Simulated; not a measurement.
```xyz
15
Lattice="4.0246 0.0000 0.0000 0.0000 4.0246 0.0000 0.0000 0.0000 11.8752" Properties=species:S:1:pos:R:3 pbc="T T T"
Sr     0.0000     0.0000     0.1458
O      2.0123     2.0123    -0.0526
Ti     2.0123     2.0123     2.0249
O      2.0123     0.0000     1.9083
O      0.0000     2.0123     1.9083
Sr     0.0000     0.0000     4.0339
O      2.0123     2.0123     3.8695
Ti     2.0123     2.0123     5.9146
O      2.0123     0.0000     5.7699
O      0.0000     2.0123     5.7699
K      0.0000     0.0000     7.7615
O      2.0123     2.0123     7.8689
Ta     2.0123     2.0123     9.8429
O      2.0123     0.0000     9.9222
O      0.0000     2.0123     9.9222
```

Method: PBE (plane waves to 420 eV, PAW). Spin–orbit coupling is left out; the runs are not spin-polarised. Its k-point mesh 9×9×3, Fermi–Dirac width 0.05 eV.

Problem. This cell holds two materials in layers. Name them, and give the strain that the thicker layer's material takes as a bulk crystal held on this in-plane lattice, in plane and along the normal, against its free cubic bulk.

Solution. A (001) superlattice of 2 unit cells of SrTiO3 and 1 of KTaO3 (both in the cubic perovskite type), in-plane lattice that of KTaO3; the cell holds Sr2O9Ti2K1Ta1 (untilted, as the cell's symmetry holds it, where a distortion can lie lower).
The strain of bulk SrTiO3 held on this lattice, in plane and along the normal comes out as +2.24 %, then -1.30 %.
